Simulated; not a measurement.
## MoGe2, pressure series

The reference is MoGe$_{2}$ (space group I4/mmm, No. 139; a cell from a computed database, its experimental status unchecked).

```
MoGe2
1.0
   -1.66828     1.66828     4.14439
    1.66828    -1.66828     4.14439
    1.66828     1.66828    -4.14439
Ge Mo
2 1
Direct
  0.66172   0.66172   0.00000
  0.33828   0.33828   0.00000
  0.00000   0.00000   0.00000
```

Cell and atoms are relaxed at each pressure.

Levels (PAW, earlier PAW set): PBE (420 eV, spin-orbit coupling left out); r2SCAN (500 eV, no spin-orbit coupling).

The base cell above is that of PBE; each level relaxes its own structures.

| case | volume per atom, PBE | volume per atom, r2SCAN |
|---|---|---|
| pressure −2 GPa | 15.58 Å³ | 15.21 Å³ |
| pressure −1 GPa | 15.48 Å³ | 15.13 Å³ |
| pressure 1.8 GPa | 15.21 Å³ | 14.89 Å³ |
| pressure 4.2 GPa | 15.01 Å³ | 14.70 Å³ |
| pressure 9 GPa | 14.63 Å³ | 14.36 Å³ |
| pressure 18 GPa | 14.05 Å³ | 13.83 Å³ |
| pressure 30 GPa | 13.43 Å³ | 13.25 Å³ |
| pressure 45 GPa | 12.82 Å³ | 12.67 Å³ |
| pressure 60 GPa | 12.32 Å³ | 12.20 Å³ |

PBE lies above r2SCAN in every row, by 0.13 Å³ to 0.36 Å³. They put the cases in the same order.

Load acts through the strain it causes; cell and atoms are relaxed under it. Whether these cells are dynamically stable was not tested. Competing high-pressure phases were not computed. The final runs are not spin-polarised.
